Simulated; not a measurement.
One thermal frame of KZnF3 (cubic perovskite), cell K8Zn8F24, started from the crystal [in the run: it stayed crystalline; mean temperature 808 K (target 860 K); density 3.50 g/cm³, volume +15 % from the start crystal's; mean pressure -0.7 GPa against a target of 0], 860 K, computed (plane waves, PAW) at several levels on the same positions and k-sampling (Γ only); no spin polarisation or spin-orbit coupling.

The frame comes from MD with PBE. The base level is PBE (cutoff 420 eV), whose static pressure on this k-sampling is -1.2 GPa. On the run's last frame a denser k-mesh moved the forces by 0.010 eV/Å rms, the static pressure by 0.02 GPa and the free energy by 1 meV/atom, which is about how far such values are converged. That check is the base level's. Differences between levels on one k-sampling err less than the absolute values. Cutoffs of the other levels: 500 eV for r2SCAN, the files' default (420 eV for most) otherwise. Volume per atom 15.32 Å³.

```csv
level,static pressure less the base's (GPa),rms force change from the base (eV/Å),gap at the supercell's Γ (eV),cost
PBE,0,0,3.01,(base)
r2SCAN,-3.8,0.05,3.67,(not compared)
```

The program is an electronic-structure code.
